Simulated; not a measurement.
# A computed series for SrCo2Ge2: response to strain

Take SrCo$_{2}$Ge$_{2}$ (space group I4/mmm, No. 139; non-magnetic; a cell from a computed database, its experimental status unchecked) as the base.

```xyz
5
Lattice="-1.9866 1.9866 5.3522 1.9866 -1.9866 5.3522 1.9866 1.9866 -5.3522" Properties=species:S:1:pos:R:3 pbc="T T T"
Sr     0.0000     0.0000     0.0000
Co     0.0000     1.9866     2.6761
Co     1.9866     0.0000     2.6761
Ge     0.0000     0.0000     6.8422
Ge     0.0000     0.0000     3.8623
```

Cartesian axes are those of the cell as printed.

Strains are applied to the cell and any free atomic positions relax; under biaxial strain the out-of-plane vector relaxes too; under stress the whole cell relaxes.

The values are results of PBEsol/PAW, spin-orbit coupling left out, not measurements.

Notes on the quantities. energy relative to the base: free energy F; pressure: mean of the normal stresses, compression positive.

| case | energy relative to the base | pressure | volume per atom |
|---|---|---|---|
| base | 0 meV/atom | 0.0 GPa | 16.90 Å³ |
| biaxial strain −3.99 %, plane normal [001], relaxed out of plane | +29 meV/atom | 4.4 GPa | 16.54 Å³ |
| biaxial strain −0.31 %, plane normal [001], relaxed out of plane | +0.2 meV/atom | 0.4 GPa | 16.86 Å³ |
| biaxial strain +2.25 %, plane normal [001], relaxed out of plane | +8.6 meV/atom | -2.3 GPa | 17.22 Å³ |
| uniaxial stress, 0.5 GPa compression along z | +0.2 meV/atom | – | 16.84 Å³ |

Without a gap, meshes like the base's 16×16×16 leave anisotropic stresses uncertain by several tenths of a GPa, and small strain energies with them. Beyond what the load breaks, stability against distortions was not tested. Starting moments died away, wholly or in part, for the base; another magnetic solution may exist. All final runs are without spin polarisation. SrCo2Ge2 has a high density of states at the Fermi level and may be magnetic at this level.
